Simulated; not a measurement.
Response to strain in PbTe

Consider PbTe in the rock salt structure (space group Fm-3m, No. 225; a = 6.442 Å). Axes: x, y, z lie along the cube axes.

Strains are applied to the cell and any free atomic positions relax; under biaxial strain the out-of-plane vector relaxes too.

Method: PBEsol, without spin-orbit coupling.

Candidates:
(a) biaxial strain +1.67 %, plane normal [111], relaxed out of plane
(b) biaxial strain −2.08 %, plane normal [111], relaxed out of plane
(c) biaxial strain +0.83 %, plane normal [111], relaxed out of plane

Task: Order them by out-of-plane strain, lowest first.

Result: (a) biaxial strain +1.67 %, plane normal [111], relaxed out of plane (-1.79 %), (c) biaxial strain +0.83 %, plane normal [111], relaxed out of plane (-0.88 %), (b) biaxial strain −2.08 %, plane normal [111], relaxed out of plane (+2.27 %)

Whether these cells are dynamically stable was not tested.
